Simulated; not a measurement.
A working input for a (100) slab of PdIn (cut from a parent of space group no. 221; 4 atoms in the cell) (DFT, PBE, plane waves, default PAW files):

Input:
```yaml
# InPd
crystal:
  lattice:
    - [3.250000, 0.000000, 0.000000]
    - [0.000000, 3.250000, 0.000000]
    - [0.000000, 0.000000, 14.875000]
  atoms:
    - { symbol: In, position: [0.489068, 0.525454, 0.336192] }
    - { symbol: In, position: [0.488371, 0.465148, 0.557418] }
    - { symbol: Pd, position: [0.003999, 0.018474, 0.445660] }
    - { symbol: Pd, position: [0.018562, -0.009076, 0.660729] }
basis:
  ecutwfc: 420.0 eV
kpoints:
  mp_grid: { grid: [13, 13, 1] }
hamiltonian:
  xc: pbe
  pseudopotentials: { kind: paw }
scf:
  occupations: { method: fermi_dirac, width: 0.1 eV }
output:
  forces: true
  eigenvalues: true
  stress: true
```

The run converged in 7 iterations: free energy E − TS (on the zero of these files) -25141.6996 eV; Fermi level (on the code's own zero) 5.03 eV; pressure averaged over the cell with its vacuum 0.76 GPa; largest force (vector length) 1.062 eV/Å. Each of these slips is then made, one at a time:

(1)
```diff
-    - [3.250000, 0.000000, 0.000000]
-    - [0.000000, 3.250000, 0.000000]
-    - [0.000000, 0.000000, 14.875000]
+    - [1.719826, 0.000000, 0.000000]
+    - [0.000000, 1.719826, 0.000000]
+    - [0.000000, 0.000000, 7.871511]
```

(2)
```diff
-  mp_grid: { grid: [13, 13, 1] }
+  mp_grid: { grid: [1, 1, 1] }
```

(3)
```diff
-kpoints:
-  mp_grid: { grid: [13, 13, 1] }
```

Task: What happens in each case?

Result: 
(1) Cell lengths in the wrong unit (bohr against Å). The run converged in 19 iterations without an error; against the sound input the free energy goes up by 143 eV/atom and the largest force goes from 1.062 to 357.4 eV/Å.

(2) A single k-point for a small metallic cell. The run converged in 15 iterations without an error; against the sound input the free energy falls by 2.43 eV/atom and the largest force goes from 1.062 to 2.609 eV/Å.

(3) No k-points given. The program stopped before any SCF iteration, with the message: Error: YAML parse error: missing field `kpoints`.

The starting cell has typed, rounded lattice constants, without a prior relaxation at this level. The slab is cut from that crystal, and its faces are unrelaxed. Its atoms were displaced at random. Spin polarisation is off. The two faces of this cut differ, and no dipole correction was used. In the base run, forces exceed 1 eV/Å.

Left out of this page: 4 runs of the series outside the window shown, repeating another row's setting, or not comparable.
